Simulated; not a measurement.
A stack in vacuum: 2 layers of BC3, started at parallel, shifted by (1/3,2/3) (as in Bernal graphite: half the atoms sit atop or nearly atop their like, B on B and C on C, and the other half over ring centres; symmetry holds this registry).

Method: PBE+D3(BJ) (plane waves to 420 eV, PAW). Scalar-relativistic, without spin–orbit coupling; PBE gaps are too small against experiment. Its k-point mesh 6×6×1, Fermi–Dirac width 0.01 eV. A dipole correction is on.

Predict its spacing, binding and gap.

The gap between facing atomic planes is 3.57 Å and the step of the vacuum level across the stack (top less bottom) comes out as 0.00 eV. The interaction energy of the frozen layers is -14.2 meV/Å², the interaction energy without the D3 term at this geometry is +4.0 meV/Å² and the PBE gap over the mesh and listed points off it comes out as 0.30 eV, indirect (lowest direct gap 0.99 eV). The valence and conduction edges under the vacuum level of the lower face is 5.56 and 5.26 eV.
